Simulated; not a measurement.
The reference is Y in the hcp (Mg type) structure (space group P6_3/mmc, No. 194; relaxed with 0.1 eV smearing).

```xyz
2
Lattice="3.6523 0.0000 0.0000 -1.8262 3.1630 0.0000 0.0000 0.0000 5.7029" Properties=species:S:1:pos:R:3 pbc="T T T"
Y      1.8262     1.0543     4.2772
Y      0.0000     2.1087     1.4257
```

Cartesian axes are those of the cell as printed.

All numbers come from PBE (PAW, no spin-orbit coupling).

Strains are applied to the cell and any free atomic positions relax.

One change was made to it. Results:

```json
[
 {"quantity": "energy relative to the base (free energy F)", "base": "0 meV/atom", "after": "+4.1 meV/atom"},
 {"quantity": "pressure (mean of the normal stresses, compression positive)", "base": "0.0 GPa", "after": "0.0 GPa"},
 {"quantity": "band gap", "base": "zero", "after": "zero"}
]
```

Problem. Which of these changes matches the shifts?
(A) tensor shear ε_xz = +0.86 %
(B) tensor shear ε_xz = +2.00 %
(C) tensor shear ε_xz = +0.57 %
(D) tensor shear ε_xz = +0.29 %
(E) tensor shear ε_xz = +1.43 %

Solution. B, tensor shear ε_xz = +2.00 %. For comparison, the energy relative to the base in the other runs: tensor shear ε_xz = +0.86 % gives +0.8 meV/atom; tensor shear ε_xz = +0.57 % gives +0.3 meV/atom; tensor shear ε_xz = +0.29 % gives +0.1 meV/atom; tensor shear ε_xz = +1.43 % gives +2.1 meV/atom.

Whether these cells are dynamically stable was not tested. The final runs are not spin-polarised.
